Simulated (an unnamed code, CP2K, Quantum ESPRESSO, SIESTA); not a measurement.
MgBr2 (P-3m1, 3 atoms in the cell) computed with different codes at matched settings

Relaxation of cell and atoms.

```
MgBr2
1.0
    3.76142     0.00000     0.00000
   -1.88071     3.25748     0.00000
    0.00000     0.00000     6.24251
Mg Br
1 2
Direct
  0.00000   0.00000   0.00000
  0.33333   0.66667   0.23348
  0.66667   0.33333   0.76652
```

Shared settings, as the unnamed code writes them: kpoints.mp_grid.grid = 10 10 6; scf.occupations.method = fixed. Potentials and cutoffs stand in the table.

```
code                                                                                                                                 model  final volume (Å³/atom)  gap on the mesh (eV)        cutoff
----------------  ------------------------------------------------------------------------------------------------------------------------  ----------------------  --------------------  ------------
SIESTA            LDA PW92, numerical atomic orbitals TZP, PseudoDojo LDA standard norm-conserving potentials (rewritten from UPF to PSML)                   24.75                 4.091   grid 300 Ry
Quantum ESPRESSO                                                                       LDA (PZ), GBRV 1.5 ultrasoft (LDA) pseudopotentials                   24.92                 4.143         40 Ry
CP2K                                                  LDA (Pade form), GPW, DZVP-MOLOPT-SR-GTH basis, GTH-PADE potentials (GTH_POTENTIALS)                   25.04                 3.629  grid 1000 Ry
unnamed                                                                                        LDA (PW92), default PAW files made with PBE                   24.97                 4.153       default
```

Gaps are read on the mesh.

The spread over the programs that give each value: final volume within 0.29 Å³/atom; gap on the mesh within 0.524 eV.

SIESTA and CP2K use small atom-centred bases, whose incompleteness enters pressures, forces and empty levels differently from a plane-wave cutoff. The same LDA comes in different parametrisations, which differ slightly. The programs treat the finite-basis stress differently while the cell relaxes: the unnamed code adds an estimate of it.

The starting cell comes from a database of computed structures (which also holds hypothetical and non-ambient phases and stackings), without a prior relaxation at this level. Its lattice was rescaled by a random factor within 2.5 % of one.

Keys are those of the unnamed code.
